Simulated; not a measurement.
For SiF₄ (I-43m, No. 217), PBEsol (PAW) gives:

- lattice parameter a = 5.658 Å
- cohesive energy = 5.25 eV/atom
- band gap at the measured cell = 7.96 eV

What does r²SCAN (plane waves, PAW) give for the same quantities?


- lattice constant a: 5.367 Å (falls by 5.1 %)
- cohesive energy: 5.02 eV/atom (decreases by 0.23 eV/atom)
- band gap at the measured cell: 8.92 eV (grows by 0.96 eV)

Changes are worked out from the printed values.

Unless a cell is named, each level is at its own relaxed cell (PBEsol 18.12, r²SCAN 15.46 Å³/atom).

Density-functional gaps are differences of (generalised) Kohn–Sham levels.

Caveats: the relaxation could not lower the start's symmetry, so the cell can be a saddle point above a distorted one (PBEsol, r²SCAN). The program's density-functional and Hartree–Fock values are scalar-relativistic unless marked +SOC, with PAW data made under PBE.

The program is an electronic-structure code.
